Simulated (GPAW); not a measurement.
Worked example: self-consistent single point of MnO2 (P4_2/mnm, 6 atoms in the cell) in GPAW.

Computed with PBE, GPAW PAW datasets PBE (gpaw-data 1.0.1) (plane waves; GPAW).

The change in words: lattice scaled by 0.98. Reference geometry:
```yaml
crystal:
  lattice:
    - [4.44442, 0.00000, 0.00000]
    - [0.00000, 4.44442, 0.00000]
    - [0.00000, 0.00000, 2.89575]
  atoms:
    - { symbol: Mn, position: [0.00000, 0.00000, 0.00000], spin: 4.0 }
    - { symbol: Mn, position: [0.50000, 0.50000, 0.50000], spin: 4.0 }
    - { symbol: O, position: [0.30492, 0.30492, 0.00000] }
    - { symbol: O, position: [0.69508, 0.69508, 0.00000] }
    - { symbol: O, position: [0.19508, 0.80492, 0.50000] }
    - { symbol: O, position: [0.80492, 0.19508, 0.50000] }
```
(The spins are starting values, not results.)

Reference input (self-consistent single point, DFT PBE, plane waves, GPAW PAW datasets PBE (gpaw-data 1.0.1)): spinpol = true; mode = pw; ecut = 950 eV; xc = PBE; kpts = 5 5 7; mesh shift (steps) = 0 0 0; occupations.name = methfessel-paxton; occupations.width = 0.272 eV; occupations.order = 0; nbands = -12; convergence.forces = 0.001 eV/Å; symmetry.symmorphic = false. This run's input differs from it in these lines:

```diff
@@ -5,5 +5,5 @@
 atoms = Atoms(['Mn', 'Mn', 'O', 'O', 'O', 'O'],
-              cell=[[4.444424, 0.000000, 0.000000],
-                    [0.000000, 4.444424, 0.000000],
-                    [0.000000, 0.000000, 2.895751]],
+              cell=[[4.355536, 0.000000, 0.000000],
+                    [0.000000, 4.355536, 0.000000],
+                    [0.000000, 0.000000, 2.837836]],
               scaled_positions=[[0.000000, 0.000000, 0.000000],
```

Output, abridged:

```
     iter     time        total  log10-change:         magmom
                         energy   eigst   dens  force
iter:   1 --:--:--   -54.994997                          +8.0040
iter:   2 --:--:--   -53.283814   -1.03  -1.07           +6.6012
iter:   3 --:--:--   -49.954602   -1.02  -1.13           +5.9978
iter:   4 --:--:--   -51.360571   -1.49  -1.53           +6.1945
iter:   5 --:--:--   -51.279423   -1.87  -1.26           +6.1790
iter:   6 --:--:--   -50.143901   -2.31  -1.55           +6.0472
iter:   7 --:--:--   -49.635093   -2.30  -1.78           +6.0310
iter:   8 --:--:--   -49.555818   -2.93  -2.23           +6.0908
   [... lines left out ...]
iter:  14 --:--:--   -49.625419c  -3.89  -2.81           +5.8588
iter:  15 --:--:--   -49.623747c  -5.25  -2.92           +5.8624
   [... 2 lines left out ...]
iter:  18 --:--:--   -49.622208c  -5.50  -3.24           +5.8680
iter:  19 --:--:--   -49.622198c  -6.72  -3.73           +5.8686
iter:  20 --:--:--   -49.622271c  -6.58  -3.81           +5.8689
iter:  21 --:--:--   -49.622171c  -6.90  -3.88           +5.8690
iter:  22 --:--:--   -49.622174c  -7.11  -4.11c          +5.8693
iter:  23 --:--:--   -49.622174c  -8.29c -4.25c          +5.8692
iter:  24 --:--:--   -49.622168c  -8.86c -4.25c -3.22c   +5.8690
Converged after 24 iterations.

Dipole moment: (-0.000000, 0.000000, -0.000000) |e|*Ang

Total magnetic moment: (0.000000, 0.000000, 5.869029)
Local magnetic moments:
   0 Mn ( 0.000000,  0.000000,  2.618604)
   1 Mn ( 0.000000,  0.000000,  2.618604)
   2 O  ( 0.000000,  0.000000,  0.076700)
   3 O  ( 0.000000,  0.000000,  0.076700)
   4 O  ( 0.000000,  0.000000,  0.076700)
   5 O  ( 0.000000,  0.000000,  0.076700)

Energy contributions relative to reference atoms: (reference = -71191.585350)

Kinetic:        +54.077841
Potential:      -55.656076
External:        +0.000000
XC:             -49.115724
Entropy (-ST):   -0.042459
Local:           +1.093020
SIC:             +0.000000
--------------------------
Free energy:    -49.643398
Extrapolated:   -49.622168

Spin contamination: 0.059486 electrons
Showing only first 2 kpts
   [... lines left out ...]
Fermi level: 6.96876
No gap
   [... lines left out ...]
  0 Mn   -0.00000    0.00000    0.00000
  1 Mn    0.00000   -0.00000    0.00000
  2 O    -0.16326   -0.16326    0.00000
  3 O     0.16326    0.16326    0.00000
  4 O     0.16326   -0.16326    0.00000
  5 O    -0.16326    0.16326    0.00000

Stress tensor:
    -0.112490    -0.000000     0.000000
    -0.000000    -0.112490     0.000000
     0.000000     0.000000    -0.123252
Stress (GPa, Voigt): [-18.0229 -18.0229 -19.7472   0.       0.      -0.    ]
```

The run converged in 24 iterations. GPAW prints stress with tension positive. Against the reference run the free energy rises by 35.1 meV/atom, the largest force goes from 0.049 to 0.231 eV/Å and the size of the net moment moves little (0.99 to 0.98 μB/atom).

The starting cell comes from a database of computed structures (which also holds hypothetical and non-ambient phases and stackings), without a prior relaxation at this level. Its lattice was rescaled by a random factor within 2.5 % of one. For this run, on top of that: lattice scaled by 0.98. The magnetic order is ferromagnetic, as reached from the typed start, whereas real rutile-type MnO2 orders as an antiferromagnetic helix; other orders were not searched systematically.

Cost on one core of a shared machine: roughly 6 min.
